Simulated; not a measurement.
**PbF2: biaxial strain −1.25 %, plane normal [111], relaxed out of plane**

Start from PbF₂ in the fluorite structure (space group Fm-3m, No. 225; a = 6.001 Å). Axes: x, y, z lie along the cube axes.

The change: compressive biaxial strain of 1.25 % in the plane normal to [111], as in epitaxy on a mismatched substrate; the out-of-plane cell vector and the atoms relax.

Level of theory: Kohn–Sham DFT with the PBE functional, run with PAW and 420 eV plane waves, no spin-orbit coupling. Γ-centred 10×10×10 mesh, Fermi–Dirac width 0.05 eV.

Space group: R-3m (No. 166) (base Fm-3m (No. 225))
Shortest interatomic distance: 4.875 bohr (base 4.910 bohr)
Energy relative to the base (free energy F): +1.6 meV/atom
Band gap: 4.42 eV (base 4.42 eV)
Gap character: indirect, H₂ → F
Smallest direct gap: 4.56 eV (base 4.56 eV)
Electron mass: 2.5 mₑ along k, 0.50 mₑ across (at X) (base 2.5 mₑ along k, 0.51 mₑ across (at X))
Valley order (the lowest conduction-band minima on the path, energy above the VBM, named in the base's zone): X along [010] 4.42 eV; L along [111] 4.92 eV; L along [1-1-1] 5.06 eV; a point along [1-10], about 0.6 Å⁻¹ from Γ 5.40 eV (base X along ⟨100⟩ 4.42 eV; L along ⟨111⟩ 5.03 eV; a point along ⟨110⟩, about 0.6 Å⁻¹ from Γ 5.40 eV)
Out-of-plane strain: +1.46 %
Ratio −ε⊥/ε∥: 1.17
Mean in-plane stress (compression positive): +1.1 GPa

With Pb present, leaving out spin-orbit coupling can change the band edges. Masses are band curvatures over ±0.01 Å⁻¹ around the edge. Along k means along the line from Γ to the band edge. Stability against distortions was not tested. Labels are those of the standard path for the cell's own space group.
